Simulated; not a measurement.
**GaN (wurtzite type) under epitaxial strain on (11-20)**

In-plane vectors held, the normal and the atoms relaxed at PBE; strains carry about 0.1 % of mesh error. Materials are held in the type named, stable or not.

Methods: PBE (plane waves to 420 eV, PAW); r2SCAN (plane waves to 500 eV, PAW); PBE with spin-orbit coupling (plane waves to 420 eV, PAW); HSE06 (plane waves to 420 eV, PAW); HSE06 with spin-orbit coupling (plane waves to 420 eV, PAW). Geometries and values that name no level are of the first. Values not marked SOC have no spin–orbit coupling; PBE gaps are too small against experiment. HSE06 ran on meshes of its own (4×4×6, 3×4×5); its edges and gaps are taken over the mesh and over extra points off it, mostly where PBE has its edges.

| in-plane lattice of | strain a1 (%) | strain a2 (%) | strain along the normal (%) | PBE gap (eV) | HSE06 gap (eV) | HSE06+SOC gap (eV) |
|---|---|---|---|---|---|---|
| SiC | -3.92 | -3.23 | +2.63 | 1.90 | 3.17 | 3.17 |
| AlN | -2.73 | -4.30 | +2.47 | 1.92 | 3.20 | 3.20 |
| ZnO | +1.91 | +0.96 | [?] | [?] | 2.69 | – |
| InN | +11.25 | +10.40 | -3.51 | 0.00 | – | – |

Q: What belongs in the gaps?

A: 
- ZnO, strain along the normal (%): -0.83
- ZnO, PBE gap (eV): 1.48
